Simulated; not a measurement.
What W → C does to WSi2

Start from WSi2 (space group I4/mmm, No. 139; a = 3.2115 Å, c = 7.8041 Å).

The change: every W is replaced by C, then cell and atoms are relaxed.

The values are results of r2SCAN (PAW, no spin-orbit coupling), not measurements. k-mesh 24×24×24 (Γ-centred); smearing 0.05 eV (Fermi–Dirac), for the changed cell.

```
quantity                             base     changed        shift
-----------------------------  ----------  ----------  -----------
volume per atom                  13.42 Å³    10.40 Å³     -3.02 Å³
density                        9.90 g/cm³  3.63 g/cm³  -6.27 g/cm³
lattice parameter a               3.212 Å     2.682 Å    -0.5291 Å
c/a ratio                           2.430       3.232       +0.802
shortest interatomic distance     2.577 Å     2.226 Å    -0.3515 Å
band gap                             zero        zero            –
```

No phonon test of stability was made. As relaxed here, Si2C is a hypothetical phase, not in the database extracts checked. All final runs are without spin polarisation. Si2C changed shape or symmetry markedly on relaxing and may have left the parent's structure type.
